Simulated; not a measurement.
## Point defect In on the Si site in 3C silicon carbide

Computed with PBE, PAW (plane waves to 420 eV). A supercell of 64 sites (2×2×2 repeats of a cell of 8 atoms) was used; the energies come from a 2×2×2 shifted sampling of its zone. Site at the start: the Si site. Energies of charged states are corrected for periodic images (point charge plus alignment at distant sites). Dielectric constants: PBE linear response of the host. Host gap at this level: 1.37 eV. These values are not converged in cell size to better than tenths of an eV. Levels are measured in PBE's own, too narrow, gap. Spin–orbit coupling is left out. Each state is the lowest found from its start.

Charges with a result: +1, 0, −1. Others weren't obtained, and one of them could lie lower, also by skipping a charge.

```json
[
 {"charge": "+1*", "moment (μB)": "not spin-polarised", "largest move off a lattice site (Å)": "0.25", "image correction with alignment (eV)": "–"},
 {"charge": "0†", "moment (μB)": "1.0", "largest move off a lattice site (Å)": "0.26", "image correction with alignment (eV)": "0.00"},
 {"charge": "−1", "moment (μB)": "not spin-polarised", "largest move off a lattice site (Å)": "0.23", "image correction with alignment (eV)": "-0.05"}
]
```

* At this level the carrier isn't localised at the defect: at charge +1 holes occupy the valence band. Such a state is shallow or no state of the defect, and this cell gives it no level. Charge +1 was run only without spin polarisation, so a state with unpaired holes wasn't tried.

† Not settled in this cell, so no level is given: charge 0: a level filled in part, carriers not clearly localised.

Flagged in the runs: a doubtful potential alignment.
